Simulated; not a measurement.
# A computed series for NbC: pressure series

Base system: NbC in the rock salt structure (space group Fm-3m, No. 225; a = 4.4819 Å).

Cell and atoms are relaxed at each pressure.

Computed with DFT with r2SCAN, PAW potentials and a 500 eV plane-wave cutoff, without spin-orbit coupling.

Notes on the quantities. enthalpy: H = E + PV relative to the base's energy.

```csv
variant,volume per atom,enthalpy
base,11.25 Å³,–
pressure −2 GPa,(withheld),-0.14 eV/atom
pressure −1 GPa,11.29 Å³,-0.07 eV/atom
pressure 1.8 GPa,(withheld),+0.13 eV/atom
pressure 4.2 GPa,11.11 Å³,+0.29 eV/atom
pressure 9 GPa,(withheld),+0.62 eV/atom
pressure 18 GPa,10.68 Å³,+1.23 eV/atom
pressure 30 GPa,10.37 Å³,+2.02 eV/atom
pressure 45 GPa,(withheld),+2.97 eV/atom
pressure 60 GPa,9.75 Å³,+3.90 eV/atom
```

Q: What belongs in the blanks?

A: 
- pressure −2 GPa, volume per atom: 11.33 Å³
- pressure 1.8 GPa, volume per atom: 11.19 Å³
- pressure 9 GPa, volume per atom: 10.95 Å³
- pressure 45 GPa, volume per atom: 10.04 Å³

Load acts through the strain it causes; cell and atoms are relaxed under it. Whether these cells are dynamically stable was not tested. No other phases were tried under pressure. The final runs are not spin-polarised. An odd electron count without spin: NbC.
